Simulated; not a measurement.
For SnO₂ (P4₂/mnm, No. 136; start mp-550172), LDA (PAW) gives:

* **equilibrium lattice constant a**: 4.723 Å
* **lattice parameter c**: 3.190 Å

### Question
What does PBEsol (PAW) give for the same quantities?

### Answer

- lattice constant a: 4.770 Å (rises by 1.0 %)
- lattice parameter c: 3.212 Å (grows by 0.7 %)

Changes are worked out from the printed values.

Unless a cell is named, each level is at its own relaxed cell (LDA 11.86, PBEsol 12.18 Å³/atom).

Caveats: the relaxation could not lower the start's symmetry, so the cell can be a saddle point above a distorted one (LDA, PBEsol). The program's density-functional and Hartree–Fock values are scalar-relativistic unless marked +SOC, with PAW data made under PBE.

A start named mp-… is a Materials Project structure, which can be a computed phase never made.
